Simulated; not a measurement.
Cell and atoms of liquid or glassy (it is in mid-quench) Ge20S40Ag: The frame is taken from the quench, at a set temperature of 1015 K (mean kinetic temperature of the ramp that ends there 1204 K), run with the CHGNet potential and a short-range wall. The volume is set by the preparation, not predicted. It is a model cell: composition and starting density were chosen by hand, and all elements were melted together. Levels lie close to the Fermi energy in this frame, and no moments were tried. The stretch lasted under a few ps.

```
CELL_PARAMETERS angstrom
     11.86528     0.00000     0.00000
      0.00000    11.86528     0.00000
      0.00000     0.00000    11.86528
ATOMIC_POSITIONS crystal
  Ge 0.90977 0.67285 0.90251
  Ge 0.29296 0.03209 0.45835
  Ge 0.99629 0.08890 0.95307
  Ge 0.27679 0.04637 0.05123
  Ge 0.75120 0.74362 0.63957
  Ge 0.17990 0.47289 0.85201
  Ge 0.30877 0.49669 0.17889
  Ge 0.86686 0.04830 0.54274
  Ge 0.48937 0.98165 0.18156
  Ge 0.72730 0.18388 0.23453
  Ge 0.43922 0.54661 0.66485
  Ge 0.58073 0.14416 0.81276
  Ge 0.75917 0.89128 0.25449
  Ge 0.65512 0.47052 0.57402
  Ge 0.19181 0.32735 0.57927
  Ge 0.88352 0.64243 0.23148
  Ge 0.01220 0.37815 0.09410
  Ge 0.28618 0.75897 0.52341
  Ge 0.17017 0.76402 0.12581
  Ge 0.41624 0.35296 0.35452
  S  0.86509 0.03226 0.31679
  S  0.05148 0.24952 0.52653
  S  0.88533 0.75543 0.37906
  S  0.48509 0.46066 0.22210
  S  0.31661 0.55591 0.96803
  S  0.51977 0.25757 0.47455
  S  0.34118 0.68567 0.20310
  S  0.76974 0.74874 0.11973
  S  0.49633 0.54804 0.47098
  S  0.57226 0.44913 0.74862
  S  0.37791 0.88637 0.04360
  S  0.82231 0.46198 0.18515
  S  0.15307 0.06105 0.19762
  S  0.25570 0.33898 0.76865
  S  0.72729 0.15078 0.64340
  S  0.23528 0.60728 0.72758
  S  0.17719 0.11298 0.89034
  S  0.86362 0.21108 0.06001
  S  0.14863 0.90455 0.26885
  S  0.65560 0.98936 0.61666
  S  0.97360 0.02452 0.70190
  S  0.67960 0.33714 0.44802
  S  0.81091 0.55772 0.54614
  S  0.72691 0.64768 0.80850
  S  0.40592 0.14661 0.14108
  S  0.03180 0.80116 0.81959
  S  0.92431 0.39080 0.29937
  S  0.45495 0.98190 0.80808
  S  0.65097 0.02793 0.06871
  S  0.45460 0.75476 0.61577
  S  0.24358 0.66663 0.38327
  S  0.92016 0.89091 0.90937
  S  0.37480 0.12124 0.60323
  S  0.00113 0.48964 0.84678
  S  0.19712 0.91014 0.58438
  S  0.24063 0.34671 0.28364
  S  0.06031 0.58704 0.14622
  S  0.61847 0.92313 0.78673
  S  0.91362 0.16988 0.78332
  S  0.60282 0.93752 0.33791
  Ag 0.14455 0.54365 0.55614
```

These are PBE-D3(BJ), scalar-relativistic without spin-orbit coupling (plane waves to 420 eV, PAW) values and carry that method's errors. Sampling: one k-point at (1/4, 1/4, 1/4); Fermi-Dirac width 0.1 eV; no spin polarisation, though the count of electrons is odd. One k-point is coarse where levels lie close to the Fermi energy, as here: forces can move by some tenths of an eV/Å on a denser mesh.

### Question
What static pressure (without the ions' kinetic part) does the frame have on this sampling and cutoff?

### Answer
-0.21 GPa

### Question
Which atoms bear the largest forces, and how large is the r.m.s. force component?

### Answer
S34 (2.75 eV/Å along [0.40, -0.91, -0.13]), S22 (2.72 eV/Å along [-0.84, -0.44, -0.31]), Ge11 (2.72 eV/Å along [-0.64, 0.64, -0.42]), Ge18 (2.54 eV/Å along [0.26, 0.35, 0.90]), Ge15 (2.46 eV/Å along [0.88, 0.45, 0.15]), Ge9 (2.39 eV/Å along [0.70, 0.00, -0.71]), Ge6 (2.21 eV/Å along [0.35, 0.84, 0.41]), S60 (2.11 eV/Å along [-0.94, 0.04, 0.34]). The r.m.s. component is 0.84 eV/Å.
